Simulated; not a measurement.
Carrier properties of GaN under load (space group I-4m2)

Consider the following.

```xyz
2
Lattice="0.0000 2.2317 2.2997 2.2317 0.0000 2.2997 2.2317 2.2317 0.0000" Properties=species:S:1:pos:R:3 pbc="T T T"
Ga     0.0000     0.0000     0.0000
N      1.1159     1.1159     1.1499
```

Computed with r2SCAN with spin-orbit coupling, rigid bands (plane waves, PAW). Condition of this run: uniaxial stress along [001] of -4 GPa (compression positive) (the target of the relaxation). How the cell was made: cell and atoms relaxed with PBEsol, then loaded as said.

```json
{
 "band_gap": "2.07 eV",
 "electron conductivity mass (300 K, dilute)": "0.177 (x), 0.177 (y), 0.183 (z) mₑ",
 "hole conductivity mass (300 K, dilute)": "0.74 (x), 0.74 (y), 0.97 (z) mₑ",
 "effective density of states N_c (300 K)": "1.9e18 cm⁻³",
 "effective density of states N_v (300 K)": "5.9e19 cm⁻³",
 "density_of_states_mass_electrons": "0.176 mₑ",
 "density_of_states_mass_holes": "1.77 mₑ",
 "Seebeck coefficient, n-type 1e19 cm⁻³, 300 K": "-104 μV/K",
 "best n-type power factor at 300 K for τ = 10 fs (best axis; densities from 1e16 to 1e21 cm⁻³ tried, whether or not they can be reached)": "1.63 μW/(cm·K²) at 1e19 cm⁻³",
 "Seebeck coefficient, p-type 1e19 cm⁻³, 300 K": "381 μV/K"
}
```

Rigid bands; masses and Seebeck coefficients take one relaxation time τ for all states and one kind of carrier; polarons and phonon drag are left out. Geometry: cell and atoms relaxed with PBEsol.

GaN under load (space group I-4m2) is not the form stable at room temperature and pressure; it is a metastable, high-pressure, high- or low-temperature or hypothetical form.
